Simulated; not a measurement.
The reference is Zn in the hcp (Mg type) structure (space group P6_3/mmc, No. 194; a = 2.613 Å, c = 4.781 Å; relaxed with 0.1 eV Fermi-Dirac smearing on a 25×25×13 k-mesh, which the strained cell shares). Axes: x lies along a and z along c of the hexagonal cell.

Level of theory: PBEsol (PAW; 420 eV plane waves; without spin-orbit coupling).

The change: the cell is stretched by 2.50 % along z with no lateral relaxation; the atoms relax in the strained cell.

Q: Estimate the effect on the energy relative to the base.

A: The energy grows by 2.4 meV/atom.

Q: Predict the new stress.

A: The stress (xx, yy, zz, yz, xz, xy; compression positive) amounts to (-1.3, -1.3, -2.0, 0.0, 0.0, 0.0) GPa.

Zinc's cell shape is sensitive to k-mesh and smearing: at 20×20×10 and 0.05 eV the same functional relaxes to a = 2.636 Å and c = 4.657 Å, a shift in c about as large as the strain applied here. The energy and stress above are therefore rough.

Whether these cells are dynamically stable was not tested.
